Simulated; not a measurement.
Take Te (space group P3_121, No. 152; made of chains) as the base.

```xyz
3
Lattice="4.3166 0.0000 0.0000 -2.1583 3.7383 0.0000 0.0000 0.0000 5.9549" Properties=species:S:1:pos:R:3 pbc="T T T"
Te     1.2266     0.0000     1.9850
Te    -0.6133     1.0623     3.9699
Te     1.5450     2.6760     0.0000
```

All numbers come from plane-wave PAW DFT at the PBEsol level (unnamed code 420 eV), scalar-relativistic without spin-orbit coupling.

For the base:

- Density: 6.62 g/cm³
- Space group: P3_121 (No. 152)
- Shortest interatomic distance: 2.908 Å
- Band gap: 0.009 eV (nearly closed)

The change: every Te is replaced by W; the structure is relaxed again.

Tabulated Pauling electronegativity and covalent radius: Te 2.10, 1.38 Å; W 2.36, 1.62 Å.

Question: Estimate the effect on the density, space group, shortest interatomic distance and band gap.

Answer: The density goes up by 12.348 g/cm³ (6.62 g/cm³ → 18.96 g/cm³); the space group goes from P3_121 (No. 152) to R-3m (No. 166); the shortest interatomic distance drops by 0.1895 Å to 2.718 Å; the tiny band gap closes, and W is a metal.

Spin-orbit coupling, missing from the scalar runs, can matter with Te. Stability against distortions was not tested. As relaxed here, W is a hypothetical phase, not in the database extracts checked. The final runs are not spin-polarised. No dispersion term is included in the PBEsol runs. The very small gap of Te can change with the level of theory.
